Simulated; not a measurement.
## A hop of interstitial B in bcc Nb, neutral cell

Consider interstitial B in bcc Nb, neutral cell. These are PBE, PAW (plane waves to 420 eV) values and carry that method's errors.

36-site cell at the relaxed PBE lattice, a 2×2×3 k-point mesh shifted by half a step, smearing 0.10 eV, spin-restricted, no finite-size correction. No zero-point or tunnelling terms. Sites that were not tried may lie lower.

Barriers: single points on a 3×3×4 k-point mesh shifted by half a step at the bands' geometries (they differ from the bands' own by up to 0.06 eV, and are uncertain by about as much).

```
Route                                      Start site over the lowest site run (eV)  Hop (Å)  Forward barrier (eV)  Backward barrier (eV)       Neighbours at the start  Neighbours at the saddle                        Saddle order  Forward, on the band's own sampling (eV)
-----------------------------------------  ----------------------------------------  -------  --------------------  ---------------------  ----------------------------  ------------------------  ----------------------------------  ----------------------------------------
B hops between adjacent octahedral sites                                       0.00     1.65                  0.85                   0.85  2 Nb at 2.10, 4 Nb at 2.29 Å            4 Nb at 2.12 Å  not checked, on a symmetry element                                      0.91
```

Paths come from climbing-image nudged elastic band runs.  A band can be held on a symmetry element, so unchecked saddle points there may be too high.
